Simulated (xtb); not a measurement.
xtb 6.7.1, GFN2-xTB: W(NtBu)2(OH)2 (CC(C)(C)[N]=[W]([OH])([OH])=[N]C(C)(C)C), 33 atoms. The geometry is a generated start, not checked to be a minimum at this level.

```json
{
 "method": "GFN2-xTB",
 "--acc": "1 (default)",
 "--etemp (K)": "300 (default)",
 "detailed input (--input)": "none: ANC optimiser, Lindh (1995) Hessian, microcycle=20, maxdispl=1.0, hlow=0.01 (default)",
 "basis_functions": "78",
 "valence_electrons": "80"
}
```

Charge 0 and multiplicity 1 are set for this test and not shown to be the ground state.

The structure is relaxed from this start with --opt LEVEL for the levels crude, sloppy, loose, lax, normal, tight, vtight, extreme, once each. Up to the end of the extreme run atoms move by at most 0.60 Å along an axis.

Task: What is the loosest level that ends within 5 meV of the extreme run, and how many cycles does it take?

Result: lax: 21 cycles against 68, ending 2.9 meV above.

| level | cycles | energy above the extreme run (meV) | gradient norm (eV/Å) |
|---|---|---|---|
| crude | 1 | 36 | 0.17 |
| sloppy | 1 | 36 | 0.17 |
| loose | 1 | 36 | 0.17 |
| lax | 21 | 2.9 | 0.096 |
| normal | 29 | 0.78 | 0.025 |
| tight | 35 | 0.47 | 0.013 |
| vtight | 68 | under 0.01 | 0.0019 |
| extreme | 68 | — | 0.0019 |
